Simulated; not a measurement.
# Formation energy of NiO (distorted rock salt, R-3m) from the elements: levels of theory

Consider the formation energy of NiO (distorted rock salt, R-3m) from the elements. Reaction: Ni (fcc) + 1/2 O2 (gas) → NiO (distorted rock salt). Negative: the products are lower in energy. The value is per atom of the solid.

NiO (distorted rock salt, R-3m), 4 atoms in the cell; spin state with PBE: moments up on 1 and down on 1 atoms, net moment 0.0 μB a cell. Conventional cell: a = b = 2.9709 Å, c = 7.2292 Å, α = β = 90.00°, γ = 120.00°.

Ni (fcc, Fm-3m), 1 atom in the cell; spin state with PBE: net moment 0.6 μB a cell.

Setting: static, neutral cells (PAW) whose structures rest at the PBE level. The program runs with its default PAW set. Other levels take these structures, unless marked own geometry. The lattices are those relaxed with PBE, so at other levels the solids can be strained, which adds to the spread. A dispersion term (D3(BJ), or D4 for r2SCAN) was computed beside these levels and is taken off wherever the name lacks it. The d electrons get no Hubbard U. No search over spin orders was made beyond those shown.

```json
[
 {"Functional": "PBE", "value (eV/atom)": "-0.63"},
 {"Functional": "PBE+D3(BJ)", "value (eV/atom)": "-0.66"},
 {"Functional": "LDA", "value (eV/atom)": "-0.75"},
 {"Functional": "PBEsol", "value (eV/atom)": "-0.63"},
 {"Functional": "RPBE", "value (eV/atom)": "-0.52"},
 {"Functional": "r2SCAN (own geometry)", "value (eV/atom)": "?"}
]
```

Problem. Fill in the missing entries.

Solution. 
- r2SCAN (own geometry), value (eV/atom): -1.17

The levels span 0.65 eV/atom, from r2SCAN (own geometry) (-1.17) to RPBE (-0.52).
